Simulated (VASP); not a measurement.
# Si: stress against strain

Si (diamond, Fd-3m, 20.441 Å³/atom and stress up to 0.01 GPa in the relaxed cell, cube axes along x, y and z) under a strain ε along a cube axis (axis z), the other axes held. PBE in VASP (plane waves, PAW), 480 eV, 10×10×10 Γ-centred mesh, Gaussian smearing 0.05 eV; ions are relaxed, or left where forces stay under 0.02 eV/Å, within the symmetry of each cell. Stress is positive for a compressed cell.

Here s stands for strain and y for stress zz.

| strain (%) | stress zz (GPa) |
|---|---|
| -3.00 | ? |
| -1.50 | 2.34 |
| -1.00 | 1.55 |
| -0.50 | 0.78 |
| 0.00 | 0.01 |
| 0.50 | -0.76 |
| 1.00 | -1.51 |
| 1.50 | -2.26 |

Taking a straight line for y over the 7 complete rows: Means: s 0, y 0.021. About the means, the sum of products is -10.730 and the sum of squares of s is 7.0000; the slope is their ratio. Least squares gives y = 0.021 - 1.5329·s. Residuals (row less fit): 0.020, -0.004, -0.007, -0.011, -0.015, 0.002, 0.018; standard error 0.015 (degrees of freedom: 5). The slope gives the elastic constant C11 = 153.3 ± 0.6 GPa (± standard error of the fit, which holds the terms cut off).

**Question.** What does the fit predict for y at s = -3.00, and how far is the calculated value from it?

**Answer.** y = 0.021 - 1.5329 × (-3.0) = 4.620 GPa. The calculation gives 4.73 GPa, 0.110 GPa above the prediction (1.6 % of the range of y in the table). The row lies outside the fitted rows, so this is an extrapolation. From the scatter of the fitted rows alone, a prediction at this place has a standard error of 0.023 GPa, so the miss is 4.8 times that.

A polynomial of degree 2 through the 12 other runs of the series gives 4.74 there, so most of the miss is curvature that the fit leaves out. Rows are the converged runs of the series near zero and its far end; series whose fitted rows scatter by over a few per cent of the range, as at a crossing or softening among them, aren't shown in this form, nor equations of state whose B0' disagrees with the runs' pressures. Most that stay on the fit to the last digits aren't either.
